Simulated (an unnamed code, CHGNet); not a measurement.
## How the lattice parameter c of SrO2 (I4/mmm, No. 139; structure not from a measured cell) moves with the method

No measured value is used here.

```json
[
 {"level (code)": "CHGNet-r²SCAN (CHGNet)", "value (Å)": "6.624"},
 {"level (code)": "PBE (unnamed code)", "value (Å)": "___"},
 {"level (code)": "PBE-D4 (unnamed code)", "value (Å)": "6.725"},
 {"level (code)": "r²SCAN+rVV10 (unnamed code)", "value (Å)": "6.626"},
 {"level (code)": "HSE06 (unnamed code)", "value (Å)": "6.698"}
]
```

Q: Fill in the missing entries.

A: 
- PBE (unnamed code), value (Å): 6.814

CHGNet-r²SCAN, PBE, PBE-D4, r²SCAN+rVV10, HSE06: the relaxation could not lower the start's symmetry, so the cell can be a saddle point above a distorted one. K meshes differ between the levels. The unnamed code's density-functional and Hartree–Fock values are scalar-relativistic unless marked +SOC, with PAW data made under PBE.

Machine-learned potentials (CHGNet-r²SCAN) are trained on DFT data, which may include these solids.
